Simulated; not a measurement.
```yaml
crystal:
  lattice:
    - [4.05377, 0.00000, 0.00000]
    - [-2.02688, 3.51067, 0.00000]
    - [0.00000, 0.00000, 59.95349]
  atoms:
    - { symbol: Ga, position: [0.00000, 0.00000, 0.00015] }
    - { symbol: As, position: [0.00000, 0.00000, 0.04184] }
    - { symbol: Ga, position: [0.66667, 0.33333, 0.05575] }
    - { symbol: As, position: [0.66667, 0.33333, 0.09721] }
    - { symbol: Ga, position: [0.33333, 0.66667, 0.11108] }
    - { symbol: As, position: [0.33333, 0.66667, 0.15255] }
    - { symbol: Ga, position: [0.00000, 0.00000, 0.16651] }
    - { symbol: As, position: [0.00000, 0.00000, 0.20821] }
    - { symbol: Ga, position: [0.33333, 0.66667, 0.22220] }
    - { symbol: As, position: [0.33333, 0.66667, 0.26385] }
    - { symbol: Ga, position: [0.00000, 0.00000, 0.27784] }
    - { symbol: As, position: [0.00000, 0.00000, 0.31949] }
    - { symbol: Ga, position: [0.33333, 0.66667, 0.33349] }
    - { symbol: As, position: [0.33333, 0.66667, 0.37517] }
    - { symbol: Ga, position: [0.00000, 0.00000, 0.38908] }
    - { symbol: As, position: [0.00000, 0.00000, 0.43054] }
    - { symbol: Ga, position: [0.66667, 0.33333, 0.44442] }
    - { symbol: As, position: [0.66667, 0.33333, 0.48588] }
    - { symbol: Ga, position: [0.33333, 0.66667, 0.49985] }
    - { symbol: As, position: [0.33333, 0.66667, 0.54154] }
    - { symbol: Ga, position: [0.66667, 0.33333, 0.55553] }
    - { symbol: As, position: [0.66667, 0.33333, 0.59718] }
    - { symbol: Ga, position: [0.33333, 0.66667, 0.61117] }
    - { symbol: As, position: [0.33333, 0.66667, 0.65283] }
    - { symbol: Ga, position: [0.66667, 0.33333, 0.66682] }
    - { symbol: As, position: [0.66667, 0.33333, 0.70851] }
    - { symbol: Ga, position: [0.33333, 0.66667, 0.72241] }
    - { symbol: As, position: [0.33333, 0.66667, 0.76387] }
    - { symbol: Ga, position: [0.00000, 0.00000, 0.77775] }
    - { symbol: As, position: [0.00000, 0.00000, 0.81921] }
    - { symbol: Ga, position: [0.66667, 0.33333, 0.83318] }
    - { symbol: As, position: [0.66667, 0.33333, 0.87487] }
    - { symbol: Ga, position: [0.00000, 0.00000, 0.88886] }
    - { symbol: As, position: [0.00000, 0.00000, 0.93052] }
    - { symbol: Ga, position: [0.66667, 0.33333, 0.94450] }
    - { symbol: As, position: [0.66667, 0.33333, 0.98616] }
```

All values below come from PBE (plane waves to 420 eV, PAW). Spin–orbit coupling is left out; PBE gaps are too small against experiment. Its k-point mesh 12×12×1, Fermi–Dirac width 0.01 eV.

Problem. Which polytype is this, and how does it compare with the cubic form?

Solution. GaAs 18R (hcchhh), stacking ACBABABACBCBCBACAC, hexagonality 67 %, space group R3m (a stacking that need not occur in nature); +7.9 meV/atom against 3C, layer spacing over a = 0.8216 (ideal 0.8165).
